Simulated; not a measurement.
VBiO$_{4}$ (space group I4_1/a, No. 88)

```
CELL_PARAMETERS angstrom
     -2.58302     2.58302     5.88974
      2.58302    -2.58302     5.88974
      2.58302     2.58302    -5.88974
ATOMIC_POSITIONS crystal
  Bi 0.75000 0.25000 0.50000
  Bi 0.00000 0.00000 0.00000
  V  0.25000 0.75000 0.50000
  V  0.50000 0.50000 0.00000
  O  0.07895 0.96647 0.38925
  O  0.57722 0.68970 0.61075
  O  0.71647 0.82722 0.38752
  O  0.43970 0.32895 0.61248
  O  0.67105 0.28353 0.11075
  O  0.17278 0.56030 0.88925
  O  0.03353 0.42278 0.11248
  O  0.31030 0.92105 0.88752
```

Level of theory: plane-wave PAW DFT at the PBE level (unnamed code 420 eV), scalar-relativistic without spin-orbit coupling, earlier PAW set. Settings: 7×7×7 k-points, 0.05 eV Fermi–Dirac smearing.

Volume per atom: 13.10 Å³
Density: 6.84 g/cm³
Band gap: 2.26 eV, indirect, Γ–X (71 % along) → a point on the line S_0–Γ
Total energy: -2930.547 eV/atom (σ→0; compares only within this code and set-up)

With Bi present, leaving out spin-orbit coupling can change the band edges. Whether these cells are dynamically stable was not tested. Trial moments on V died away during relaxation, as expected for V⁵⁺ with an empty d shell, and the final run is without spin polarisation.
